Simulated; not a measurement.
The parent structure is PbF2 in the fluorite structure (space group Fm-3m, No. 225; a = 5.8987 Å). Axes: x, y, z lie along the cube axes.

All numbers come from DFT with PBEsol, PAW potentials and a 420 eV plane-wave cutoff, without spin-orbit coupling.

The change: every lattice vector is stretched by 2.50 %, atoms relaxed at fixed cell.

Task: Predict the stress tensor and what it implies for the stiffness.

Result: Stress of the strained cell less that of the base (GPa, compression positive):
```
  -4.73    0.00    0.00
   0.00   -4.73    0.00
   0.00    0.00   -4.73
```

Then B = −ΔP/(ΔV/V₀) with ΔV/V₀ = 0.0769 gives secant stiffness values (nonlinear terms included at this strain): B ≈ 62 GPa.

As a check, the harmonic strain energy −½ V₀ Δσ:ε is 19 meV/atom; the computed energy rise is 21 meV/atom.

No phonon test of stability was made.
